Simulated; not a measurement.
Seebeck coefficient (μV/K, mean over directions) of n-type 2H-SiC (wurtzite, P6_3mc) against carrier density, r2SCAN with spin-orbit coupling, rigid bands run with an electronic-structure code. Computed gap 2.65 eV; densities at which minority carriers matter at this gap, or further valleys turn the trend, are left out. Conductivity mass 0.36 mₑ (harmonic mean over directions), N_c = 1.1e19 cm⁻³ at 300 K.

```csv
electron density,300 K,500 K,800 K
1e16 cm⁻³,-819,-885,-947
1e17 cm⁻³,-621,-687,___
1e18 cm⁻³,-423,-489,-551
3e18 cm⁻³,___,-395,-456
1e19 cm⁻³,-230,-293,___
3e19 cm⁻³,-148,-205,-262
1e20 cm⁻³,-78,-120,-169
3e20 cm⁻³,-39,-64,-102
1e21 cm⁻³,-27,-46,-78
```

Fill in the missing entries.


- 1e17 cm⁻³, 800 K: -749
- 3e18 cm⁻³, 300 K: -329
- 1e19 cm⁻³, 800 K: -354

Rigid bands with a gap fixed in temperature, one relaxation time for all states, no polarons or phonon drag, and whether or not such doping can be reached. Geometry: cell and atoms relaxed with PBEsol.
